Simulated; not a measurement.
# Response to strain in KBr

The parent structure is KBr in the rock salt structure (space group Fm-3m, No. 225; a = 6.549 Å). Axes: x, y, z lie along the cube axes.

Strains are applied to the cell and any free atomic positions relax.

Computed with PBEsol, spin-orbit coupling left out.

Notes on the quantities. energy relative to the base: free energy F.

| uniaxial strain ε_zz (%) | energy relative to the base (meV/atom) |
|---|---|
| 0 | 0.0 |
| 0.5 | 0.1 |
| 1 | ? |
| 1.5 | 0.8 |
| 2 | 1.4 |
| 2.5 | 2.2 |
| 3 | 3.1 |

Fit ΔE = Aε² + Bε³ (ε in %) to the rows shown and predict the withheld row.

Least squares on the printed values gives A = 0.369 and B = -0.0080 meV/atom (largest residual 0.0 meV/atom); this predicts 0.4 meV/atom, and the run gives 0.4 meV/atom, in agreement.

No phonon test of stability was made.
